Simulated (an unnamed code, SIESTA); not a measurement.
An unnamed-code input for a self-consistent single point of TiCo (Pm-3m, 2 atoms in the cell) (DFT, PBE, plane waves, PAW files):

Unnamed-code input:
```yaml
crystal:
  lattice:
    - [2.864641, 0.000000, 0.000000]
    - [0.000000, 2.864641, 0.000000]
    - [0.000000, 0.000000, 2.864641]
  atoms:
    - { symbol: Ti, position: [0.000000, 0.000000, 0.000000], spin: 1.0 }
    - { symbol: Co, position: [0.500000, 0.500000, 0.500000], spin: 3.0 }
kpoints:
  mp_grid: { grid: [15, 15, 15] }
hamiltonian:
  xc: pbe
  pseudopotentials: { paw: { folder: ./paw }, kind: paw }
magnetization:
  spin_polarized: true
scf:
  occupations: { method: gaussian, width: 0.272 }
output:
  forces: true
  eigenvalues: true
  stress: true
```

Problem. Write the same calculation as an input for SIESTA.

Solution. This is the input that was run; spellings and numerical settings could be chosen otherwise.

```
# files in the folder: Ti.psml Co.psml (PseudoDojo PBE standard)
SystemName  TiCo
SystemLabel siesta

NumberOfAtoms                2
NumberOfSpecies              2
%block ChemicalSpeciesLabel
  1 22 Ti
  2 27 Co
%endblock ChemicalSpeciesLabel
LatticeConstant              2.864641 Ang
%block LatticeVectors
     1.000000000    0.000000000    0.000000000
     0.000000000    1.000000000    0.000000000
     0.000000000    0.000000000    1.000000000
%endblock LatticeVectors
AtomicCoordinatesFormat      Fractional
%block AtomicCoordinatesAndAtomicSpecies
     0.000000000    0.000000000    0.000000000  1
     0.500000000    0.500000000    0.500000000  2
%endblock AtomicCoordinatesAndAtomicSpecies

XC.functional                GGA
XC.authors                   PBE
PAO.BasisSize                TZP
PAO.EnergyShift              0.01 Ry
MeshCutoff                   300 Ry
%block kgrid.MonkhorstPack
   15   0   0  0.0
    0  15   0  0.0
    0   0  15  0.0
%endblock kgrid.MonkhorstPack
OccupationFunction           MP
OccupationMPOrder            0
ElectronicTemperature        3156.43 K
Spin                         polarized
%block DM.InitSpin
  1 +1.00
  2 +3.00
%endblock DM.InitSpin

MaxSCFIterations             150
SCF.Mixer.Method             Pulay
SCF.Mixer.Weight             0.1
SCF.Mixer.History            8
SCF.DM.Tolerance             1.0E-05
Diag.ParallelOverK           true
WriteForces                  true
Charge.Mulliken              end
```

Basis settings and potentials, where a program has them, do not carry over. This input uses DFT, GGA PBE, numerical atomic orbitals TZP, PseudoDojo PBE standard norm-conserving potentials (rewritten from UPF to PSML). Both were run: pressure 25.45 GPa in the unnamed code and 18.56 in SIESTA; size of the net moment 0.22 μB/atom in the unnamed code and 0.22 in SIESTA. The unnamed code's pressure is the one without its finite-basis correction.

On SIESTA: the starting cell comes from a database of computed structures (which also holds hypothetical and non-ambient phases and stackings), without a prior relaxation at this level. Its lattice was rescaled by a random factor within 2.5 % of one. For this run, on top of that: lattice scaled by 0.98. The moments shrank to a small part of their start, a low-spin state that need not be the lowest. Values carry the incompleteness of an atom-centred basis. With a pressure of about 19 GPa the cell is away from its equilibrium volume at this level.

On the unnamed code: the starting cell comes from a database of computed structures (which also holds hypothetical and non-ambient phases and stackings), without a prior relaxation at this level. Its lattice was rescaled by a random factor within 2.5 % of one. For this run, on top of that: lattice scaled by 0.98. The moments shrank to a small part of their start, a low-spin state that need not be the lowest. With a pressure of about 25 GPa the cell is away from its equilibrium volume at this level.
